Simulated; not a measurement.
For ScCl₃ (R-3, No. 148), PBE-D4 (PAW) gives:

```
Property                       Result
---------------------  --------------
lattice constant a            6.361 Å
lattice parameter c          17.769 Å
enthalpy of formation  -2.292 eV/atom
```

**Question.** What does r²SCAN (plane waves, PAW) give for the same quantities?

**Answer.** 
- lattice constant a: 6.412 Å (grows by 0.8 %)
- lattice parameter c: 18.301 Å (grows by 3.0 %)
- formation enthalpy: -2.455 eV/atom (moves by -0.163 eV/atom)

Changes are worked out from the printed values.

Unless a cell is named, each level is at its own relaxed cell (PBE-D4 25.94, r²SCAN 27.15 Å³/atom).

The program's density-functional and Hartree–Fock values are scalar-relativistic unless marked +SOC, with PAW data made under PBE.
